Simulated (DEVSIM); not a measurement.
Device: GaP p-i-n diode, at 300 K.

```tsv
layer (left to right)	material	thickness (μm)	Nd (cm⁻³)	Na (cm⁻³)	τn (s)	τp (s)
1	GaP	0.280	-	3.2e17	8.9e-7	8.9e-7
2	GaP	46.0	9.8e13	-	8.9e-7	8.9e-7
3	GaP	0.440	3.9e17	-	8.9e-7	8.9e-7
```

Left contact: ohmic. Right contact: ohmic. Voltage is applied to the left contact. Recombination: SRH at mid-gap, Auger. Mobility is constant in doping.

This is a model device: material constants are rounded textbook-type values typed into the input, and sizes, dopings and lifetimes were drawn at random. Values at 300 K.

```tsv
parameter	GaP
gap (eV)	2.26
affinity (eV)	3.8
permittivity	11.1
Nc (cm⁻³)	1.8e19
Nv (cm⁻³)	1.9e19
μn (cm²/Vs)	250
μp (cm²/Vs)	150
Cn (cm⁶/s)	1e-30
Cp (cm⁶/s)	1e-30
```

Model (solved in DEVSIM): 1D drift-diffusion, Boltzmann statistics, complete ionisation; no tunnelling, impact ionisation, image-force lowering or self-heating.

The doping Nd of layer 3 was swept, all else fixed.

| doping Nd of layer 3 (cm^-3) | potential step across the device at zero bias (V) | dark forward voltage at 1 A/cm² (V) | dark forward voltage at 100 A/cm² (V) |
|---|---|---|---|
| 1.2e16 | 1.965 | 1.843 | 2.601 |
| 3.9e16 | 1.996 | 1.836 | 2.459 |
| 1.2e17 | 2.025 | 1.832 | 2.346 |
| 3.9e17 | 2.055 | 1.830 | 2.252 |
| 1.2e18 | 2.084 | 1.830 | 2.186 |
| 3.9e18 | 2.115 | 1.829 | 2.138 |

From the first row to the last the potential step across the device at zero bias goes from 1.965 to 2.115. From the first row to the last the dark forward voltage at 1 A/cm² goes from 1.843 to 1.829.
